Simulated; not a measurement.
## AgCl, response to strain

Base system: AgCl in the rock salt structure (space group Fm-3m, No. 225; a = 5.611 Å). Axes: x, y, z lie along the cube axes.

Strains are applied to the cell and any free atomic positions relax; under biaxial strain the out-of-plane vector relaxes too.

Method: PBE (PAW; 420 eV plane waves; spin-orbit coupling left out).

Candidates:
(a) biaxial strain −2.50 %, plane normal [001], relaxed out of plane
(b) biaxial strain +2.00 %, plane normal [001], relaxed out of plane
(c) biaxial strain +2.50 %, plane normal [001], relaxed out of plane

Order them by out-of-plane strain, highest first.

(a) biaxial strain −2.50 %, plane normal [001], relaxed out of plane (+3.96 %), (b) biaxial strain +2.00 %, plane normal [001], relaxed out of plane (-2.56 %), (c) biaxial strain +2.50 %, plane normal [001], relaxed out of plane (-3.13 %)

No phonon test of stability was made.
